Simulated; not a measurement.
# What pressure 0.9 GPa does to VBiO4

The reference is VBiO$_{4}$ (space group I4_1/a, No. 88; a = 5.1210 Å, c = 11.6231 Å), the tetragonal scheelite form; at ambient conditions the stable form is monoclinic.

One thing is altered: a hydrostatic pressure of 0.9 GPa.

The values are results of Kohn–Sham DFT with the r2SCAN functional, run with PAW and 500 eV plane waves, no SOC, earlier PAW set, not measurements. k-mesh 7×7×7 (Γ-centred); smearing 0.05 eV (Fermi–Dirac).

- Volume per atom: 12.62 Å³ (base 12.70 Å³)
- Density: 7.10 g/cm³ (base 7.06 g/cm³)
- Lattice parameter a: 5.112 Å (base 5.121 Å)
- c/a ratio: 2.268 (base 2.270)
- Shortest interatomic distance: 1.722 Å (base 1.723 Å)
- Enthalpy H = E + PV relative to the base's energy: +0.07 eV/atom
- Band gap: 2.46 eV (base 2.48 eV)
- Gap character: indirect, Γ–X (71 % along) → S₀–Γ (17 % along) (base indirect, Γ–X (71 % along) → S₀–Γ (17 % along))
- Width of the top valence band: 0.89 eV (base 0.86 eV)

Final structure:

```yaml
crystal:
  lattice:
    - [-2.55598, 2.55598, 5.79575]
    - [2.55598, -2.55598, 5.79575]
    - [2.55598, 2.55598, -5.79575]
  atoms:
    - { symbol: Bi, position: [0.75000, 0.25000, 0.50000] }
    - { symbol: Bi, position: [0.00000, 0.00000, 0.00000] }
    - { symbol: V, position: [0.25000, 0.75000, 0.50000] }
    - { symbol: V, position: [0.50000, 0.50000, 0.00000] }
    - { symbol: O, position: [0.08002, 0.96833, 0.39049] }
    - { symbol: O, position: [0.57784, 0.68953, 0.60951] }
    - { symbol: O, position: [0.71833, 0.82784, 0.38831] }
    - { symbol: O, position: [0.43953, 0.33002, 0.61169] }
    - { symbol: O, position: [0.66998, 0.28167, 0.10951] }
    - { symbol: O, position: [0.17216, 0.56047, 0.89049] }
    - { symbol: O, position: [0.03167, 0.42216, 0.11169] }
    - { symbol: O, position: [0.31047, 0.91998, 0.88831] }
```

Cost of the whole job for the changed cell (relaxation, final SCF and bands): very roughly 6 core-minutes.

Spin-orbit coupling, missing from the scalar runs, can matter with Bi. Load acts through the strain it causes; cell and atoms are relaxed under it. Whether these cells are dynamically stable was not tested. The base was started with moments on vanadium, which died away, as expected for V⁵⁺ with its empty d shell. The final runs are not spin-polarised.
